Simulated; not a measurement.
# PBE against r2SCAN: CdSe, Cd → In

The parent structure is CdSe in the zinc blende structure (space group F-43m, No. 216; a = 6.1964 Å).

(Cell as relaxed with PBE.)

Levels (PAW, earlier PAW set): PBE (420 eV, no SOC); r2SCAN (500 eV, no spin-orbit coupling).

Each level relaxes its own structure.

```csv
base,PBE,r2SCAN
volume per atom,29.74 Å³,28.84 Å³
lattice parameter a,11.710 bohr,11.590 bohr
band gap,0.49 eV,1.03 eV
```

Perturbation: In takes the place of Cd on all its sites, then cell and atoms are relaxed.

```json
[
 {"quantity": "lattice parameter a", "PBE": "12.454 bohr", "r2SCAN": "?"},
 {"quantity": "band gap", "PBE": "zero", "r2SCAN": "?"}
]
```

Given the PBE results, estimate those of r2SCAN.


- lattice parameter a, r2SCAN: 12.310 bohr
- band gap, r2SCAN: zero

PBE's lattice parameter a lies 0.144 bohr above r2SCAN's (1.2 %); the two agree on the band gap. Neither level is exact; r2SCAN is the comparison here, not a measurement.

Stability against distortions was not tested. As relaxed here, InSe is a hypothetical phase, not in the database extracts checked. The final runs are not spin-polarised. An odd electron count without spin: InSe.
